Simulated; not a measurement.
Abridged output:

```
Pseudopotential: Cd, paw, valence charge 20
Pseudopotential: O, paw, valence charge 6
Crystal: 6 atoms, lattice volume = 83.067 Å³
Basis set: ecut = 420 eV, 1623 PW (Γ), exchange–correlation on 72×72×48 points (8 copies of the dense FFT grid, shifted against one another)
Bands: 38, of which v1, the nominal top of the filled ones, is band 32 counted from 1 (31 counted from 0)
Symmetry: 16 space group operations
k-points: 168 of 1400
Functional: x = pbe(κ = 0.804, μ = 0.2195149727645171), c = pbe(β = 0.06672455060314922)
SCF iter   1: F=—  HF=-18770.486048 eV  |F-HF|=—  |Δ(HF+E_count)|=         —  Δρ=9.84e-2  dr2=6.27e0  ethr=3.10e-3  ⟨swp⟩=5.9  Hψ=23425  notcnv=0
SCF iter   2: F=—  HF=-18768.947915 eV  |F-HF|=—  |Δ(HF+E_count)|=    1.54e0  Δρ=3.79e-2  dr2=6.23e-1  ethr=3.10e-3  ⟨swp⟩=3.0  Hψ=14807  notcnv=0
SCF 1 converged in 9 iterations: F = -18768.784603 eV  dr2 = 5.13e-11
SCF converged after 9 iterations
Free energy (F): -18768.784603 eV
Internal energy: -18768.744932 eV  (E = F + TS)
E sigma→0 (E₀):  -18768.764768 eV
Entropy (-TS):   -0.039671 eV (-6.612 meV/atom)
Fermi energy:    6.845722 eV
--- Forces (eV/Å), atoms counted from 1 ---
  atom   1  Cd     0.00000000    -0.00000000     0.00000000
  atom   2  Cd     0.00000000     0.00000000     0.00000000
  atom   3  O     -0.00000062    -0.00000062     0.00000000
  atom   4  O     -0.00000062     0.00000062     0.00000000
  atom   5  O      0.00000062    -0.00000062     0.00000000
  atom   6  O      0.00000062     0.00000062     0.00000000
--- Stress (GPa, compression-positive) ---
        0.003062       0.000000       0.000000
        0.000000       0.003062       0.000000
        0.000000       0.000000      -0.001943
  P = ⅓ Tr σ = 0.0014 GPa (0.014 kbar)
```

**Question.** What was computed, and what are the main results?

**Answer.** CdO2, 6 atoms in the cell, with PBE (plane waves to 420 eV, PAW, no spin-orbit coupling), earlier PAW set. The last SCF converged to F = -18768.784603 eV, or -3128.1308 eV per atom, at a pressure of 0.00 GPa. The total energy compares only with runs of the same code, potentials and settings.

Whether these cells are dynamically stable was not tested. All final runs are without spin polarisation. The cell was made from SnO2 by this change: Sn → Cd; the result is a hypothetical phase, not in the database extracts checked.
